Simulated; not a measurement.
Base system: GeTe (space group R3m, No. 160; layered).

```
CELL_PARAMETERS angstrom
      2.09351     1.20869     3.68680
     -2.09351     1.20869     3.68680
      0.00000    -2.41737     3.68680
ATOMIC_POSITIONS crystal
  Ge 0.23184 0.23184 0.23184
  Te 0.76816 0.76816 0.76816
```

Cartesian axes are those of the cell as printed.

All numbers come from r2SCAN (PAW, no spin-orbit coupling).

It is then changed as follows: uniaxial strain ε_xx = −2.08 %, all other strain components held at zero, atoms relaxed at fixed cell.

Problem. Predict the stress tensor and what it implies for the stiffness.

Solution. Stress of the strained cell less that of the base (GPa, compression positive):
```
   2.06    0.00    0.00
   0.00    0.43   -0.41
   0.00   -0.41    0.42
```

Then −Δσ_ii/ε with ε = -0.0208 gives secant stiffness values (nonlinear terms included at this strain): C11 ≈ 99 GPa, C12 ≈ 21 GPa and C13 ≈ 20 GPa.

No phonon test of stability was made. No dispersion term is included, though the crystal is made of layers, chains or molecules, so its spacings can come out too wide.
